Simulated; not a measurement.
Consider the formation energy of ZrPbO3 (R3c) from the elements. Reaction: Zr (hcp) + Pb (fcc) + 3/2 O2 (gas) → ZrPbO3 (R3c). Negative: the products are lower in energy. The value is per atom of the solid.

ZrPbO3 (R3c), 10 atoms in the cell; this is a structure built by hand that this text hasn't matched to a measured one, k-point mesh 8×8×8 on the run's own vectors.
```yaml
crystal:
  lattice:
    - [-2.93549, 5.08442, 0.00000]
    - [-5.87098, 0.00000, 0.00000]
    - [-2.93549, 1.69481, 4.82557]
  atoms:
    - { symbol: Pb, position: [0.28293, 0.28293, 0.15122] }
    - { symbol: Pb, position: [0.78293, 0.78293, 0.65122] }
    - { symbol: Zr, position: [0.01476, 0.01476, 0.95571] }
    - { symbol: Zr, position: [0.51476, 0.51476, 0.45571] }
    - { symbol: O, position: [0.73765, 0.31020, 0.74740] }
    - { symbol: O, position: [0.31020, 0.20476, 0.74740] }
    - { symbol: O, position: [0.20476, 0.73765, 0.74740] }
    - { symbol: O, position: [0.81020, 0.23765, 0.24740] }
    - { symbol: O, position: [0.23765, 0.70476, 0.24740] }
    - { symbol: O, position: [0.70476, 0.81020, 0.24740] }
```

Zr (hcp, P6₃/mmc), 2 atoms in the cell, k-point mesh 24×24×12 on the run's own vectors. Conventional cell: a = b = 3.1825 Å, c = 5.1202 Å, α = β = 90.00°, γ = 120.00°.

Pb (fcc, Fm-3m), 1 atom in the cell, k-point mesh 20×20×20 on the run's own vectors. Conventional cell: a = b = c = 4.959 Å, α = β = γ = 90.00°.

An isolated O2 molecule (triplet) in a box of 11 × 11 × 13 Å.

Computed with an electronic-structure code (plane waves, PAW), the program's default PAW set, cutoff 420 eV, 500 eV for r2SCAN. The structures are at rest with PBE+D3(BJ); other levels are single points on them. HSE06 runs on coarser k-point meshes, mended by the PBE difference between the two meshes. Some cells are metallic or hold partly filled levels, where a hybrid on a coarse mesh is less sure. Neutral cells; Fermi-Dirac smearing of at most 0.10 eV in the solids, energies taken to zero width. The lattices are those relaxed with PBE+D3(BJ), so at other levels the solids can be strained, which adds to the spread. A dispersion term (D3(BJ), or D4 for r2SCAN) was computed beside these levels and is taken off wherever the name lacks it. No zero-point or thermal terms. The structures are the rest points that the relaxations reached, not proven lowest. The runs are scalar-relativistic, without spin-orbit coupling.

**Question.** Predict the value from PBE+D3(BJ).

**Answer.** -2.53 eV/atom, for Zr (hcp) + Pb (fcc) + 3/2 O2 (gas) → ZrPbO3 (R3c).

**Question.** What do the other levels give, and how wide is the spread?

**Answer.** 
```tsv
Level	value (eV/atom)	less PBE+D3(BJ)
PBE	-2.47	0.06
r2SCAN	-2.72	-0.19
HSE06	-2.55	-0.02
```

The levels span 0.25 eV/atom, from r2SCAN (-2.72) to PBE (-2.47).

The program is an electronic-structure code.
